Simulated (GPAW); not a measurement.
Equation of state of zinc-blende BN (space group 216): energy against volume (GPAW, PBE)

```
CELL_PARAMETERS angstrom
      0.00000     1.77536     1.77536
      1.77536     0.00000     1.77536
      1.77536     1.77536     0.00000
ATOMIC_POSITIONS crystal
  B  0.00000 0.00000 0.00000
  N  0.75000 0.75000 0.75000
```

Computed with PBE, GPAW PAW datasets PBE (gpaw-data 1.0.1) (plane waves; GPAW). Settings: mode = pw; ecut = 1040 eV; xc = PBE; kpts = 15 15 15; mesh shift (steps) = 0 0 0; occupations.name = fermi-dirac; occupations.width = 0.01 eV; nbands = -6; convergence.density = 1e-05 e/electron; convergence.energy = 1e-05 eV/electron; convergence.bands = -4; symmetry.symmorphic = false; symmetry.tolerance = 0.0005; maxiter = 100. The cell above is the first row's. The rows scale it uniformly. In all rows fractional positions and the k mesh are held. E is the free energy at the stated smearing, counted from the lowest row.

| V (Å^3/atom) | E (meV/atom) |
|---|---|
| 5.596 | ? |
| 5.717 | 11.73 |
| 5.839 | 2.70 |
| 5.961 | 0.00 |
| 6.082 | 3.06 |
| 6.204 | 11.34 |
| 6.326 | 24.37 |
| 6.447 | 41.73 |
| 6.569 | 63.01 |

The 8 complete rows are fitted with the third-order Birch-Murnaghan form, a cubic in V^(-2/3), E against V. With u = V^(-2/3) - 0.298, the rows have u = 0.014767, 0.010395, 0.006173, 0.002125, -0.001822, -0.005643, -0.009312, -0.012898. Least squares gives E = 6.855 - 2152.20·u + 169548·u² - 97135·u³. Residuals (row less fit): -0.003, 0.006, -0.007, 0.014, 0.000, -0.046, 0.053, -0.018; standard error 0.037 (degrees of freedom: 4). Its minimum lies at u = 0.006382, so V0 = (0.304382)^(-3/2) = 5.955. There d²E/du² = 335400 and d³E/du³ = -582800, so B0 = (4/9) × 5.955^(-7/3) × 335400 × 0.160218 = 372 GPa (the last factor turns the table's units into GPa), and B0' = 4 + (2/3) × 0.304382 × (-582800)/335400 = 3.6. The program's pressures in the fitted runs (not shown) pass through zero at V = 5.95, 0.04 % from this V0.

**Question.** Estimate the missing E (V = 5.596); what did the run itself give?

**Answer.** u = 0.019260, so E = 6.855 - 2152.20 × 0.019260 + 169548 × 0.019260² - 97135 × 0.019260³ = 27.603 meV/atom. The calculation gives 27.75 meV/atom, 0.147 meV/atom above the prediction (0.2 % of the range of E in the table). The row lies outside the fitted rows, so this is an extrapolation. From the scatter of the fitted rows alone, a prediction at this place has a standard error of 0.110 meV/atom, so the miss is 1.3 times that.

Carrying the step between the two nearest rows on in a straight line would have given 20.69, off by 7.06; series whose last step already gives the withheld value aren't shown. The scan was laid around a cell of about the measured size, scaled by a guess for this functional. The runs keep the symmetry of the cell, so they don't test it for distortions. Cutoffs and mesh are single choices, not tested for convergence of this quantity. Series with a scatter that would blur these digits, or in which a gap closes, are not shown. Nor are scans whose minimum lies at an end fitted in this form.
